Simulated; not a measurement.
## A computed series for hypothetical P6_3mc GeSe: thickness series

The reference is GeSe (space group P6_3mc, No. 186; a = 4.710 Å, c = 5.685 Å; a hypothetical phase, not in the database extracts checked). Axes: x lies along a and z along c of the hexagonal cell.

Free-standing slabs (4 atom(s) a layer) normal to the y axis with 15 Å of vacuum; in-plane cell held at bulk.

All numbers come from PBEsol/PAW, no spin-orbit coupling, earlier PAW set.

Notes on the quantities. layer's space group: with vacuum.

```csv
change,gap character,change of the spacing d12 from its bulk value of 1.360 Å,layer's space group,change of the spacing d23 from its bulk value of 2.720 Å
1 layer,"indirect, Γ–X (75 % along) → Z",–,Pmn2_1 (No. 31),–
2 layers,"indirect, X → Z",-7.4 %,Pmc2_1 (No. 26),+0.5 %
3 layers,"indirect, k = (0.429, 0, 0) in the run's primitive reciprocal basis → Z",-7.0 %,Pmn2_1 (No. 31),+0.2 %
4 layers,"indirect, X → Z",-7.0 %,Pmc2_1 (No. 26),+0.3 %
```

Whether these cells are dynamically stable was not tested. k-point labels follow each cell's own Brillouin zone.
